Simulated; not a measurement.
```xyz
9
Lattice="3.2171 0.0000 0.0000 -1.6086 2.7861 0.0000 0.0000 0.0000 33.9500" Properties=species:S:1:pos:R:3 pbc="T T T"
S      1.6086     0.9287     9.1349
Mo     0.0000     1.8574    10.6680
Se     1.6086     0.9287    12.3761
S      0.0000     1.8574    15.3556
Mo     1.6086     0.9287    16.8864
Se     0.0000     1.8574    18.5926
S      1.6086     0.9287    21.5679
Mo     0.0000     1.8574    23.0998
Se     1.6086     0.9287    24.8087
```

Values marked by level come from PBE+D3(BJ) (plane waves to 420 eV, PAW); PBE+D3(BJ) with spin-orbit coupling (plane waves to 420 eV, PAW). Geometries and values that name no level are of the first. Values not marked SOC have no spin–orbit coupling; the runs are not spin-polarised; PBE gaps are too small against experiment. Its k-point mesh 12×12×1, Fermi–Dirac width 0.01 eV. A dipole correction is on.

### Question
Name the layers and their stacking, and give its gap.

### Answer
3 layers of MoSSe, started at antiparallel, no shift (MoSSe trigonal-prismatic (1H); facing atoms over hollows or bridges).
- step of the vacuum level across the stack (top less bottom): -2.04 eV
- PBE gap over the mesh and listed points off it: 0.22 eV, indirect (lowest direct gap 0.40 eV)
- valence and conduction edges under the vacuum level of the lower face: 5.84 and 5.61 eV
- PBE+SOC gap at the same geometry: 0.21 eV
